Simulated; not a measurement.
A periodic model of amorphous carbon (C48):

```
C
1.0
    7.31636     0.33103     0.35390
    0.33103     7.17964    -0.08301
    0.35390    -0.08301     7.48893
C
48
Cartesian
  6.69446   5.72922   4.00164
  2.38906   6.62817   0.83171
  2.50582   4.73363   3.85869
  2.60640   0.49642   6.71925
  1.07260   2.71037   1.25954
  4.78532   4.68861   4.96899
  6.09515   2.91893   1.71524
  7.41943   7.44346   0.55186
  4.72873   1.14828   5.90531
  7.09348   5.17928   5.37106
  5.93224   4.60957   5.92134
  1.05569   4.85358   5.68911
  4.60636   5.67577   2.59902
  3.50116   5.29180   5.87758
  4.73927   6.78477   0.22052
  4.77232   2.68515   2.02440
  5.31256   6.38703   1.47874
  5.46028   2.02745   5.10859
  3.28573   1.43624   5.97258
  6.80396   0.48283   6.92483
  0.50170   3.39777   0.12363
  3.13286   2.86772   5.39314
  6.78749   1.64027   4.72324
  3.16648   5.48651   2.77278
  2.16379   5.61252   5.03861
  4.15785   2.57187   3.25737
  6.38168   3.60143   0.51937
  5.42449   0.33733   6.85765
  7.31940   2.52376   2.38105
  1.48989   6.89623   4.56114
  7.30892   6.55550   2.99606
  2.32080   6.45066   2.17695
  1.15172   0.17339   0.15664
  5.67997   3.93497   7.12793
  4.50861   3.05668   4.61600
  3.12030   3.96109   6.50959
  2.76505   2.54572   3.04677
  7.46648   0.74595   5.64859
  4.28652   3.58438   7.43432
  2.33782   3.37665   4.12546
  6.71053   6.77832   1.70091
  5.34472   5.38163   3.76534
  7.48433   1.65040   3.49825
  2.42191   2.64646   1.69377
  3.74093   6.43076   7.18367
  1.23852   7.09537   3.06618
  3.69294   2.90368   1.05199
  1.59792   4.08091   6.74526
```

Level of theory: PBE-D3(BJ), scalar-relativistic without spin-orbit coupling (plane waves to 420 eV, PAW). Neutral cell, for pressure and energy at the relaxed geometry: sampling: a 2×2×2 Γ-centred mesh; Fermi-Dirac width 0.05 eV; no spin polarisation.

A CHGNet melt-quench gave the starting glass, which DFT then relaxed. The hot cell started wider than the set density and was brought back towards it in steps. It is the lowest in DFT energy of 2 quenches. It is a model cell: composition and starting density were chosen by hand, and all elements were melted together. The geometry includes D3(BJ) dispersion. A short ab initio anneal came between quench and relaxation. The simulated quench is rapid and tends to freeze in more defects than a deposited or slowly cooled glass has. Values belong to this one cell and scatter from quench to quench. Volume and shape were free in the relaxation.

### Question
Give the pressure, the energy against reference phases and the spacing of the highest filled and lowest empty levels.

### Answer

| Property | Result |
|---|---|
| Pressure on a 2×2×2 Γ-centred mesh | -0.06 GPa |
| Largest force and stress component on that mesh (the relaxation ran on one k-point at (1/4, 1/4, 1/4)) | 0.61 eV/Å and 1.2 GPa |
| Energy relative to graphite (lowest mix at this level among the phases computed, not always the ambient ones) | 0.550 eV/atom |
| Gap on a 2×2×2 Γ-centred mesh (PBE) | none: the highest filled band overlaps the lowest empty one by 0.14 eV |

### Question
At PBE and the zone centre, how localised are the states just below and above the Fermi level (participation number: the atoms over which a state spreads)?

### Answer
The highest filled state is spread over 22.4 atoms' worth, largest on C44, with weights by element (charge in smoothed Voronoi cells) C 1.00. The lowest empty state is spread over 24.7 atoms' worth, largest on C3, with weights by element (charge in smoothed Voronoi cells) C 1.00.

At the zone centre alone these two levels lie 0.30 eV apart; over the 2×2×2 mesh the bands overlap and the levels at the Fermi energy are partly filled. A closed spacing in one fast-quenched cell at PBE doesn't show the material to be a metal.

Bonds are counted up to C-C 1.83 Å.
